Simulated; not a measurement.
Co$_{2}$P (space group P-62m, No. 189; ferromagnetic; a cell from a computed database, its experimental status unchecked)

```cif
data_Co6P3
_chemical_formula_sum 'Co6 P3'
_space_group_name_H-M_alt 'P-62m'
_space_group_IT_number 189
_space_group_name_Hall 'P -6 -2'
_cell_length_a 5.65566
_cell_length_b 5.65566
_cell_length_c 3.35975
_cell_angle_alpha 90.000
_cell_angle_beta 90.000
_cell_angle_gamma 120.000
loop_
_atom_site_label
_atom_site_type_symbol
_atom_site_symmetry_multiplicity
_atom_site_Wyckoff_symbol
_atom_site_fract_x
_atom_site_fract_y
_atom_site_fract_z
_atom_site_occupancy
Co1 Co 3 g 0.39862 0.39862 0.50000 1
Co2 Co 3 f 0.00000 0.25845 0.00000 1
P1 P 1 b 0.00000 0.00000 0.50000 1
P2 P 2 c 0.33333 0.66667 0.00000 1
```

Method: PBEsol, PAW, 420 eV (no SOC). Settings: 10×10×14 k-points, 0.05 eV Fermi–Dirac smearing.

* **Volume per atom**: 10.34 Å³
* **Density**: 7.97 g/cm³
* **Band gap**: zero
* **Magnetic state**: ferromagnetic
* **Total energy**: -3642.606 eV/atom (σ→0; compares only within this code and set-up)

The magnetic state is the one reached from the starting moments; the real material's order can differ, and small cells can't hold many antiferromagnetic ones. Stability against distortions was not tested.
